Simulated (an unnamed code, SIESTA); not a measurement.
An unnamed-code input for a self-consistent single point of AlAg₂ (Cmcm, 6 atoms in the cell) (DFT, LDA (PW92), plane waves, PAW files made with PBE):

Unnamed-code input:
```yaml
# AlAg2
crystal:
  lattice:
    - [4.38055100, -2.48455700, 0.00000000]
    - [4.38055100, 2.48455700, 0.00000000]
    - [0.00000000, 0.00000000, 4.61145200]
  atoms:
    - { symbol: Al, position: [0.82247000, 0.17753000, 0.75000000] }
    - { symbol: Al, position: [0.17753000, 0.82247000, 0.25000000] }
    - { symbol: Ag, position: [0.47566000, 0.84634000, 0.75000000] }
    - { symbol: Ag, position: [0.52434000, 0.15366000, 0.25000000] }
    - { symbol: Ag, position: [0.84634000, 0.47566000, 0.25000000] }
    - { symbol: Ag, position: [0.15366000, 0.52434000, 0.75000000] }
basis:
  ecutwfc: 420.0
kpoints:
  mp_grid: { grid: [6, 6, 5] }
hamiltonian:
  xc: lda
  pseudopotentials: { paw: { folder: ./paw }, kind: paw }
scf:
  occupations: { method: fermi_dirac, width: 0.1 }
output:
  forces: true
  eigenvalues: true
  stress: true
```

Problem. Write the same calculation as an input for SIESTA.

Solution. One input that does it (others would too):

```
# files in the folder: Al.psml Ag.psml (PseudoDojo LDA standard)
SystemName  AlAg2
SystemLabel AlAg2

NumberOfAtoms                6
NumberOfSpecies              2
%block ChemicalSpeciesLabel
  1 13 Al
  2 47 Ag
%endblock ChemicalSpeciesLabel
LatticeConstant              1.0 Ang
%block LatticeVectors
     4.380551000   -2.484557000    0.000000000
     4.380551000    2.484557000    0.000000000
     0.000000000    0.000000000    4.611452000
%endblock LatticeVectors
AtomicCoordinatesFormat      Ang
%block AtomicCoordinatesAndAtomicSpecies
     4.380551000   -1.602390192    3.458589000  1
     4.380551000    1.602390192    1.152863000  1
     5.791088422    0.920975589    3.458589000  2
     2.970013578   -0.920975589    1.152863000  2
     5.791088422   -0.920975589    1.152863000  2
     2.970013578    0.920975589    3.458589000  2
%endblock AtomicCoordinatesAndAtomicSpecies

XC.functional                LDA
XC.authors                   PW92
PAO.BasisSize                DZP
PAO.EnergyShift              0.005 Ry
MeshCutoff                   400 Ry
%block kgrid.MonkhorstPack
    6   0   0  0.0
    0   6   0  0.0
    0   0   5  0.0
%endblock kgrid.MonkhorstPack
OccupationFunction           FD
ElectronicTemperature        0.1 eV

MaxSCFIterations             150
SCF.Mixer.Method             Broyden
SCF.Mixer.Weight             0.1
SCF.Mixer.History            6
SCF.DM.Tolerance             1.0E-04
Diag.ParallelOverK           true
WriteForces                  true
```

Basis settings and potentials, where a program has them, do not carry over. This input uses DFT, LDA PW92, numerical atomic orbitals DZP, PseudoDojo LDA standard norm-conserving potentials (rewritten from UPF to PSML). LDA parametrisations can differ slightly between programs.

The starting cell comes from a database of computed structures (which also holds hypothetical and non-ambient phases and stackings), without a prior relaxation at this level. Its lattice was rescaled by a random factor within 2.5 % of one.
